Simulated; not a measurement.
Cubic perovskite KZnF3 was calculated with r²SCAN+rVV10 (PAW).

Numerical settings: plane-wave cutoff 560 eV, 8×8×8 k mesh, Fermi–Dirac smearing 0.01 eV, scalar-relativistic PAW data made under PBE.

Cell (relaxed at this level):

```xyz
5
Lattice="4.0274 0.0000 0.0000 0.0000 4.0274 0.0000 0.0000 0.0000 4.0274" Properties=species:S:1:pos:R:3 pbc="T T T"
K      0.0000     0.0000     0.0000
Zn     2.0137     2.0137     2.0137
F      2.0137     0.0000     2.0137
F      0.0000     2.0137     2.0137
F      2.0137     2.0137     0.0000
```

**Question.** What does this level give for the bulk modulus, band gap, smallest direct gap on the k points sampled and pressure derivative B′ of the bulk modulus?

**Answer.** 
bulk modulus: 88.3 GPa
band gap: 4.62 eV (indirect)
smallest direct gap on the k points sampled: 6.69 eV
pressure derivative B′ of the bulk modulus: 4.7

Measured, for comparison: bulk modulus 80 GPa (temperature not stated, no zero-point or thermal correction, (C11+2C12)/3; as tabulated in Vaitheeswaran et al. (2016), arXiv:1609.00541). Computed (rounded) less measured: bulk modulus +10 %.

Computed values are for the static lattice.
